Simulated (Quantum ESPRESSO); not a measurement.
A self-consistent single point of MgCd3 (Imm2, 4 atoms in the cell) with Quantum ESPRESSO.

Method of the run: PBEsol, GBRV 1.5 ultrasoft (PBESOL) pseudopotentials (plane waves; Quantum ESPRESSO).

The change in words: lattice scaled by 0.98. Reference geometry:
```
MgCd3
1.0
   -1.59338     5.08691     2.65903
    1.59338    -5.08691     2.65903
    1.59338     5.08691    -2.65903
Mg Cd
1 3
Direct
  0.66564   0.66564   0.00000
  0.16875   0.66875   0.50000
  0.74811   0.99947   0.74864
  0.25083   0.99947   0.25136
```

Reference input (self-consistent single point, DFT, PBEsol, plane waves, GBRV 1.5 ultrasoft (PBESOL) pseudopotentials): ecutwfc = 40 Ry; ecutrho = 200 Ry; occupations = smearing; smearing = fermi-dirac; degauss = 0.0036749 Ry; potentials = {Mg: mg_pbesol_v1.4.uspp.F.UPF, Cd: cd_pbesol_v1.uspp.F.UPF}; K_POINTS = automatic 7 7 7 0 0 0; conv_thr = 1e-11 Ry; mixing_beta = 0.7. This run's input differs from it in these lines:

```diff
@@ -33,5 +33,5 @@
 CELL_PARAMETERS {angstrom}
-  -1.5933840000     5.0869060000     2.6590310000
-   1.5933840000    -5.0869060000     2.6590310000
-   1.5933840000     5.0869060000    -2.6590310000
+  -1.5615160000     4.9851680000     2.6058500000
+   1.5615160000    -4.9851680000     2.6058500000
+   1.5615160000     4.9851680000    -2.6058500000
```

Log, with long lists cut:

```
     Self-consistent Calculation

     iteration #  1     ecut=    40.00 Ry     beta= 0.70

     negative rho (up, down):  5.845E-02 0.000E+00

     total energy              =    -468.34007587 Ry
     estimated scf accuracy    <       0.69210577 Ry

     iteration #  2     ecut=    40.00 Ry     beta= 0.70

     negative rho (up, down):  6.102E-02 0.000E+00

     total energy              =    -468.55939228 Ry
     estimated scf accuracy    <       0.13773488 Ry

     iteration #  3     ecut=    40.00 Ry     beta= 0.70

     negative rho (up, down):  6.114E-02 0.000E+00

     total energy              =    -468.58738939 Ry
     estimated scf accuracy    <       0.00451954 Ry

   [... 6 blocks of this kind left out ...]

     iteration # 10     ecut=    40.00 Ry     beta= 0.70

     negative rho (up, down):  6.162E-02 0.000E+00

     total energy              =    -468.58872019 Ry
     estimated scf accuracy    <          7.7E-11 Ry

     iteration # 11     ecut=    40.00 Ry     beta= 0.70

     negative rho (up, down):  6.162E-02 0.000E+00
     End of self-consistent calculation

     the Fermi energy is    11.0906 ev

!    total energy              =    -468.58872019 Ry
     estimated scf accuracy    <          9.1E-12 Ry
     smearing contrib. (-TS)   =      -0.00056833 Ry
     internal energy E=F+TS    =    -468.58815186 Ry

     convergence has been achieved in  11 iterations

     negative rho (up, down):  6.162E-02 0.000E+00

     Forces acting on atoms (cartesian axes, Ry/au):

     atom    1 type  1   force =     0.00000000    0.00000000   -0.00046878
     atom    2 type  2   force =     0.00000000    0.00000000    0.00017347
     atom    3 type  2   force =     0.00000000    0.00070396    0.00014765
     atom    4 type  2   force =     0.00000000   -0.00070396    0.00014765

     Total force =     0.001133     Total SCF correction =     0.000012

     negative rho (up, down):  6.162E-02 0.000E+00
          total   stress  (Ry/bohr**3)                   (kbar)     P=       10.05
  -0.00007039   0.00000000  -0.00000000          -10.36        0.00       -0.00
   0.00000000   0.00013995   0.00000000            0.00       20.59        0.00
  -0.00000000   0.00000000   0.00013531           -0.00        0.00       19.90

   JOB DONE.
```

The run converged in 11 iterations. Against the reference run the free energy goes down by 2.5 meV/atom (a change so small that the errors of the 40 Ry cutoff and the 7 × 7 × 7 mesh can be as large), the pressure goes from -2.19 to 1.00 GPa and the largest force goes from 0.011 to 0.018 eV/Å.

The starting cell comes from a database of computed structures (which also holds hypothetical and non-ambient phases and stackings), without a prior relaxation at this level. Its lattice was rescaled by a random factor within 2.5 % of one. For this run, on top of that: lattice scaled by 0.98.

Cost on one core of a shared machine: roughly 70 s.
